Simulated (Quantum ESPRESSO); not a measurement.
# Quantum ESPRESSO run on YMg3 (P-6m2, 4 atoms in the cell): self-consistent single point

Level of theory: LDA (PZ), GBRV 1.5 ultrasoft (LDA) pseudopotentials (plane waves; Quantum ESPRESSO 7.5).

This input was run:

```fortran
&control
  calculation = 'scf'
  prefix = 'pwscf'
  outdir = './out'
  pseudo_dir = './'
  tprnfor = .true.
  tstress = .true.
/
&system
  ibrav = 4
  celldm(1) = 6.251194713
  celldm(3) = 3.30481371358
  nat = 4
  ntyp = 2
  ecutwfc = 40
  ecutrho = 320
  occupations = 'smearing'
  smearing = 'gaussian'
  degauss = 0.0073499
/
&electrons
  conv_thr = 1.0d-9
  mixing_beta = 0.3
/
ATOMIC_SPECIES
Y     88.9058  y_lda_v1.4.uspp.F.UPF
Mg    24.3050  mg_lda_v1.4.uspp.F.UPF
ATOMIC_POSITIONS crystal
Y     0.666666667    0.333333333    0.500000000
Mg    0.666666667    0.333333333    0.000000000
Mg    0.333333333    0.666666667    0.242120000
Mg    0.333333333    0.666666667    0.757880000
K_POINTS automatic
12 12 4  0 0 0
```

Output, abridged:

```
     G-vector sticks info
     --------------------
     sticks:   dense  smooth     PW     G-vecs:    dense   smooth      PW
     Sum         859     433    127                67575    23975    4001

     bravais-lattice index     =            4
     lattice parameter (alat)  =       6.2512  a.u.
     unit-cell volume          =     699.1441 (a.u.)^3
     number of atoms/cell      =            4
     number of atomic types    =            2
     number of electrons       =        41.00
     number of Kohn-Sham states=           25
     kinetic-energy cutoff     =      40.0000  Ry
     charge density cutoff     =     320.0000  Ry
     scf convergence threshold =      1.0E-09
     mixing beta               =       0.3000
     number of iterations used =            8  plain     mixing
     Exchange-correlation=  SLA  PZ   NOGX NOGC
                           (   1   1   0   0   0   0   0)

     crystal axes: (cart. coord. in units of alat)
               a(1) = (   1.000000   0.000000   0.000000 )
               a(2) = (  -0.500000   0.866025   0.000000 )
               a(3) = (   0.000000   0.000000   3.304814 )

     reciprocal axes: (cart. coord. in units 2 pi/alat)
               b(1) = (  1.000000  0.577350 -0.000000 )
               b(2) = (  0.000000  1.154701  0.000000 )
               b(3) = (  0.000000 -0.000000  0.302589 )

     ./y_lda_v1.4.uspp.F.UPF
     Pseudo is Ultrasoft + core correction, Zval = 11.0
     Using radial grid of  885 points,  6 beta functions with:
     Q(r) pseudized with  8 coefficients,  rinner =    1.200   1.200   1.200
                                                       1.200   1.200

     ./mg_lda_v1.4.uspp.F.UPF
     Pseudo is Ultrasoft, Zval = 10.0
     Using radial grid of  821 points,  7 beta functions with:
     Q(r) pseudized with  8 coefficients,  rinner =    1.200   1.200   1.200
                                                       1.200   1.200

     atomic species   valence    mass     pseudopotential
     Y                11.00    88.90580     Y ( 1.00)
     Mg               10.00    24.30500     Mg( 1.00)

     12 Sym. Ops. (no inversion) found

   Cartesian axes

     site n.     atom                  positions (alat units)
         1        Y      tau(   1) = (   0.5000000   0.2886751   1.6524069  )
         2        Mg     tau(   2) = (   0.5000000   0.2886751   0.0000000  )
         3        Mg     tau(   3) = (  -0.0000000   0.5773503   0.8001615  )
         4        Mg     tau(   4) = (  -0.0000000   0.5773503   2.5046522  )

     number of k points=    57  Gaussian smearing, width (Ry)=  0.0073
                       cart. coord. in units 2pi/alat
        k(    1) = (   0.0000000   0.0000000   0.0000000), wk =   0.0034722
        k(    2) = (   0.0000000   0.0000000   0.0756472), wk =   0.0069444
        k(    3) = (   0.0000000   0.0000000  -0.1512945), wk =   0.0034722
   [... 54 lines left out ...]

     Dense  grid:    67575 G-vectors     FFT dimensions: (  36,  36, 120)

     Smooth grid:    23975 G-vectors     FFT dimensions: (  25,  25,  90)

     Initial potential from superposition of free atoms

     starting charge      40.0956, renormalised to      41.0000

     Self-consistent Calculation

     iteration #  1     ecut=    40.00 Ry     beta= 0.30
     Davidson diagonalization with overlap
     ethr =  1.00E-02,  avg # of iterations =  5.9

     total energy              =    -467.36504678 Ry
     estimated scf accuracy    <       1.87797221 Ry

     iteration #  2     ecut=    40.00 Ry     beta= 0.30
     Davidson diagonalization with overlap
     ethr =  4.58E-03,  avg # of iterations =  4.4

     total energy              =    -467.04942437 Ry
     estimated scf accuracy    <      16.47225433 Ry

     iteration #  3     ecut=    40.00 Ry     beta= 0.30
     Davidson diagonalization with overlap
     ethr =  4.58E-03,  avg # of iterations =  3.1

     total energy              =    -467.98874535 Ry
     estimated scf accuracy    <       0.08394614 Ry

   [... 8 blocks of this kind left out ...]

     iteration # 12     ecut=    40.00 Ry     beta= 0.30
     Davidson diagonalization with overlap
     ethr =  7.38E-10,  avg # of iterations =  2.6

     total energy              =    -467.99521437 Ry
     estimated scf accuracy    <          4.8E-09 Ry

     iteration # 13     ecut=    40.00 Ry     beta= 0.30
     Davidson diagonalization with overlap
     ethr =  1.16E-11,  avg # of iterations =  4.6

     End of self-consistent calculation

          k = 0.0000 0.0000 0.0000 (  3017 PWs)   bands (ev):

   -69.0947 -68.9268 -68.9268 -36.5232 -36.5202 -36.5202 -36.3560 -36.3560
   -36.3560 -36.3560 -36.3517 -36.3503 -36.0764 -16.1839 -15.6677 -15.6677
     0.0347   1.3366   1.8393   4.5434   5.3599   8.0900   8.4518   8.4518
    10.8753

          k = 0.0000 0.0000 0.0756 (  3006 PWs)   bands (ev):

   -69.0947 -68.9268 -68.9268 -36.5232 -36.5202 -36.5202 -36.3560 -36.3560
   -36.3560 -36.3560 -36.3515 -36.3505 -36.0764 -16.1839 -15.6677 -15.6677
     0.0961   0.9846   2.3537   4.0022   5.6788   8.1965   8.4517   8.4517
    10.8755

   [... 55 blocks of this kind left out ...]

     the Fermi energy is     6.2813 ev

!    total energy              =    -467.99521437 Ry
     estimated scf accuracy    <          8.4E-10 Ry
     smearing contrib. (-TS)   =      -0.00134873 Ry
     internal energy E=F+TS    =    -467.99386564 Ry

     The total energy is F=E-TS. E is the sum of the following terms:
     one-electron contribution =    -339.45778038 Ry
     hartree contribution      =     165.13259438 Ry
     xc contribution           =     -76.46003485 Ry
     ewald contribution        =    -217.20864478 Ry

     convergence has been achieved in  13 iterations

     Forces acting on atoms (cartesian axes, Ry/au):

     atom    1 type  1   force =     0.00000000    0.00000000    0.00000000
     atom    2 type  2   force =     0.00000000    0.00000000    0.00000000
     atom    3 type  2   force =     0.00000000    0.00000000   -0.00164571
     atom    4 type  2   force =     0.00000000    0.00000000    0.00164571

     Total force =     0.002327     Total SCF correction =     0.000003

          total   stress  (Ry/bohr**3)                   (kbar)     P=      -26.36
  -0.00015713   0.00000000   0.00000000          -23.11        0.00        0.00
   0.00000000  -0.00015713   0.00000000            0.00      -23.11        0.00
   0.00000000  -0.00000000  -0.00022324            0.00       -0.00      -32.84

   JOB DONE.
```

The run converged in 13 iterations.

The starting cell comes from a database of computed structures (which also holds hypothetical and non-ambient phases and stackings), without a prior relaxation at this level.

Cost on one core of a shared machine: roughly 60 s.
